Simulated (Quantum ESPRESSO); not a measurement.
# A self-consistent single point of Re (P6_3/mmc, 2 atoms in the cell) with Quantum ESPRESSO

Computed with PBE, SSSP 1.1.2 efficiency (PBE) pseudopotentials (plane waves; Quantum ESPRESSO).

This input was run:

```fortran
&CONTROL
  calculation = 'scf'
  prefix = 're'
  outdir = './work'
  pseudo_dir = './'
  verbosity = 'high'
  tprnfor = .true.
  tstress = .true.
/
&SYSTEM
  ibrav = 0
  celldm(1) = 5.189565923
  nat = 2
  ntyp = 1
  ecutwfc = 40
  ecutrho = 320
  occupations = 'smearing'
  smearing = 'gaussian'
  degauss = 0.0073499
/
&ELECTRONS
  conv_thr = 1e-10
/
ATOMIC_SPECIES
Re   186.2070  Re_pbe_v1.2.uspp.F.UPF
CELL_PARAMETERS {alat}
   0.500000000    -0.866025404     0.000000000
   0.500000000     0.866025404     0.000000000
   0.000000000     0.000000000     1.615942017
ATOMIC_POSITIONS {angstrom}
Re    1.373100010    0.792759661    1.109425000
Re    1.373100010   -0.792759661    3.328275000
K_POINTS {automatic}
10 10 6  0 0 0
```

Output (repeated stretches shortened):

```
     Message from routine setup:
     using ibrav=0 with symmetry is DISCOURAGED, use correct ibrav instead
     G-vector sticks info
     --------------------
     sticks:   dense  smooth     PW     G-vecs:    dense   smooth      PW
     Sum         595     301     91                18821     6717    1213

     bravais-lattice index     =            0
     lattice parameter (alat)  =       5.1896  a.u.
     unit-cell volume          =     195.5913 (a.u.)^3
     number of atoms/cell      =            2
     number of atomic types    =            1
     number of electrons       =        30.00
     number of Kohn-Sham states=           19
     kinetic-energy cutoff     =      40.0000  Ry
     charge density cutoff     =     320.0000  Ry
     scf convergence threshold =      1.0E-10
     mixing beta               =       0.7000
     number of iterations used =            8  plain     mixing
     Exchange-correlation= SLA  PW   PBE  PBE
                           (   1   4   3   4   0   0   0)

     crystal axes: (cart. coord. in units of alat)
               a(1) = (   0.500000  -0.866025   0.000000 )
               a(2) = (   0.500000   0.866025   0.000000 )
               a(3) = (   0.000000   0.000000   1.615942 )

     reciprocal axes: (cart. coord. in units 2 pi/alat)
               b(1) = (  1.000000 -0.577350  0.000000 )
               b(2) = (  1.000000  0.577350 -0.000000 )
               b(3) = ( -0.000000  0.000000  0.618834 )

     ./Re_pbe_v1.2.uspp.F.UPF
     Pseudo is Ultrasoft + core correction, Zval = 15.0
     Using radial grid of  981 points,  8 beta functions with:
     Q(r) pseudized with  8 coefficients,  rinner =    1.150   1.150   1.150
                                                       1.150   1.150   1.150
                                                       1.150

     atomic species   valence    mass     pseudopotential
     Re               15.00   186.20700     Re( 1.00)

     24 Sym. Ops., with inversion, found (12 have fractional translation)

   Cartesian axes

     site n.     atom                  positions (alat units)
         1        Re     tau(   1) = (   0.5000000   0.2886751   0.4039855  )
         2        Re     tau(   2) = (   0.5000000  -0.2886751   1.2119565  )

   Crystallographic axes

     site n.     atom                  positions (cryst. coord.)
         1        Re     tau(   1) = (  0.3333333  0.6666667  0.2500000  )
         2        Re     tau(   2) = (  0.6666667  0.3333333  0.7500000  )

     number of k points=    56  Gaussian smearing, width (Ry)=  0.0073
                       cart. coord. in units 2pi/alat
        k(    1) = (   0.0000000   0.0000000   0.0000000), wk =   0.0033333
        k(    2) = (   0.0000000   0.0000000   0.1031390), wk =   0.0066667
        k(    3) = (   0.0000000   0.0000000   0.2062780), wk =   0.0066667
   [... 53 lines left out ...]

     Dense  grid:    18821 G-vectors     FFT dimensions: (  30,  30,  48)

     Smooth grid:     6717 G-vectors     FFT dimensions: (  24,  24,  36)

     Initial potential from superposition of free atoms

     starting charge      28.9999, renormalised to      30.0000

     negative rho (up, down):  2.715E-01 0.000E+00

     Self-consistent Calculation

     iteration #  1     ecut=    40.00 Ry     beta= 0.70
     Davidson diagonalization with overlap

---- Real-time Memory Report at c_bands before calling an iterative solver
           211 MiB given to the printing process from OS
            33 MiB allocation reported by mallinfo(arena+hblkhd)
------------------
     ethr =  1.00E-02,  avg # of iterations =  2.0

     negative rho (up, down):  2.832E-01 0.000E+00

     total energy              =    -381.22130625 Ry
     estimated scf accuracy    <       0.34734258 Ry

     iteration #  2     ecut=    40.00 Ry     beta= 0.70
     Davidson diagonalization with overlap

---- Real-time Memory Report at c_bands before calling an iterative solver
           228 MiB given to the printing process from OS
            42 MiB allocation reported by mallinfo(arena+hblkhd)
------------------
     ethr =  1.16E-03,  avg # of iterations =  2.0

     negative rho (up, down):  2.792E-01 0.000E+00

     total energy              =    -381.30934222 Ry
     estimated scf accuracy    <       0.01196529 Ry

     iteration #  3     ecut=    40.00 Ry     beta= 0.70
     Davidson diagonalization with overlap

---- Real-time Memory Report at c_bands before calling an iterative solver
           228 MiB given to the printing process from OS
            42 MiB allocation reported by mallinfo(arena+hblkhd)
------------------
     ethr =  3.99E-05,  avg # of iterations =  2.4

     negative rho (up, down):  2.780E-01 0.000E+00

     total energy              =    -381.31136541 Ry
     estimated scf accuracy    <       0.00029133 Ry

   [... 5 blocks of this kind left out ...]

     iteration #  9     ecut=    40.00 Ry     beta= 0.70
     Davidson diagonalization with overlap

---- Real-time Memory Report at c_bands before calling an iterative solver
           230 MiB given to the printing process from OS
            43 MiB allocation reported by mallinfo(arena+hblkhd)
------------------
     ethr =  3.40E-12,  avg # of iterations =  2.0

     negative rho (up, down):  2.781E-01 0.000E+00

     total energy              =    -381.31161142 Ry
     estimated scf accuracy    <          1.6E-10 Ry

     iteration # 10     ecut=    40.00 Ry     beta= 0.70
     Davidson diagonalization with overlap

---- Real-time Memory Report at c_bands before calling an iterative solver
           230 MiB given to the printing process from OS
            43 MiB allocation reported by mallinfo(arena+hblkhd)
------------------
     ethr =  5.22E-13,  avg # of iterations =  2.5

     negative rho (up, down):  2.781E-01 0.000E+00

     End of self-consistent calculation

          k = 0.0000 0.0000 0.0000 (   833 PWs)   bands (ev):

   -55.0540 -54.9229 -17.5629 -16.4451 -16.4451 -16.2620 -16.2620 -16.2493
    14.8321  18.0712  23.1925  23.2031  23.2031  24.0607  24.0607  25.0130
    25.0130  25.4302  28.2550

     occupation numbers
     1.0000   1.0000   1.0000   1.0000   1.0000   1.0000   1.0000   1.0000
     1.0000   1.0000   1.0000   1.0000   1.0000   1.0000   1.0000   0.0024
     0.0024   0.0000   0.0000

          k = 0.0000 0.0000 0.1031 (   839 PWs)   bands (ev):

   -55.0453 -54.9318 -17.4805 -16.4331 -16.4331 -16.3436 -16.2743 -16.2743
    15.1687  18.0865  22.9957  23.0630  23.0630  23.8572  23.8572  24.5575
    25.4626  25.4626  28.2826

     occupation numbers
     1.0000   1.0000   1.0000   1.0000   1.0000   1.0000   1.0000   1.0000
     1.0000   1.0000   1.0000   1.0000   1.0000   1.0000   1.0000   0.9999
     0.0000   0.0000   0.0000

   [... 54 blocks of this kind left out ...]

     the Fermi energy is    24.8139 ev

!    total energy              =    -381.31161142 Ry
     estimated scf accuracy    <          1.2E-11 Ry
     smearing contrib. (-TS)   =      -0.00058919 Ry
     internal energy E=F+TS    =    -381.31102223 Ry

     The total energy is F=E-TS. E is the sum of the following terms:
     one-electron contribution =     -30.26703779 Ry
     hartree contribution      =      36.30612319 Ry
     xc contribution           =    -105.26096148 Ry
     ewald contribution        =    -282.08914616 Ry

     convergence has been achieved in  10 iterations

     negative rho (up, down):  2.781E-01 0.000E+00

     Forces acting on atoms (cartesian axes, Ry/au):

     atom    1 type  1   force =     0.00000000    0.00000000    0.00000000
     atom    2 type  1   force =    -0.00000000   -0.00000000    0.00000000

     Total force =     0.000000     Total SCF correction =     0.000000

     negative rho (up, down):  2.781E-01 0.000E+00
          total   stress  (Ry/bohr**3)                   (kbar)     P=      111.36
   0.00074182  -0.00000000   0.00000000          109.13       -0.00        0.00
  -0.00000000   0.00074182   0.00000000           -0.00      109.13        0.00
   0.00000000   0.00000000   0.00078746            0.00        0.00      115.84

   JOB DONE.
```

The run converged in 10 iterations.

The starting cell has typed, rounded lattice constants, without a prior relaxation at this level. Its lattice was rescaled by up to half a per cent. Spin polarisation is off. With a pressure of about 11 GPa the cell is away from its equilibrium volume at this level.
